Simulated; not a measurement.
SiO2: band gap against strain

SiO2 (rutile, P4_2/mnm, 7.657 Å³/atom at rest, c along z) under an equal strain ε along all three axes. LDA in a plane-wave DFT program (PAW, default set), 420 eV, 8×8×12 Γ-centred mesh, Fermi-Dirac smearing 0.05 eV; ions are relaxed within the symmetry of each cell. Gaps are the smallest over the k-mesh and a band path, without spin-orbit coupling; in all rows the valence edge lies at Γ and the conduction edge at Γ.

Here s stands for strain and Eg for gap.

```csv
strain (%),gap (eV)
-3.00,?
-1.80,6.677
-1.20,6.435
-0.60,6.117
0.00,5.809
```

Question: Using a straight line, estimate the missing Eg at s = -3.00 from the other rows, showing the fit.

Answer: Means: s -0.90000, Eg 6.2595. About the means, the sum of products is -0.87660 and the sum of squares of s is 1.8000; the slope is their ratio. Least squares gives Eg = 5.8212 - 0.48700·s. Residuals (row less fit): -0.0208, 0.0294, 0.0036, -0.0122; standard error 0.0270 (degrees of freedom: 2). Over these rows the gap moves by -49 ± 2 eV per unit strain, or -16 eV per unit of ln V. At the withheld row, Eg = 5.8212 - 0.48700 × (-3.0) = 7.2822 eV. The calculation gives 6.798 eV, 0.4842 eV below the prediction (49.0 % of the range of Eg in the table). The row lies outside the fitted rows, so this is an extrapolation. From the scatter of the fitted rows alone, a prediction at this place has a standard error of 0.0519 eV, so the miss is 9.3 times that.

The gap rises almost evenly from 0 to -1.20 %, then flattens abruptly. This points to another conduction band at Γ taking over as the edge, not to a smooth curvature, and a line fitted mostly to rows before such a crossing can't foresee it. Other structures, which can take over under pressure, weren't tried. SiO2 is here stishovite, a high-pressure form. Rows are the converged runs of the series near zero and its far end; series whose fitted rows scatter by over a few per cent of the range aren't shown in this form. Most that stay on the fit to the last digits aren't either.
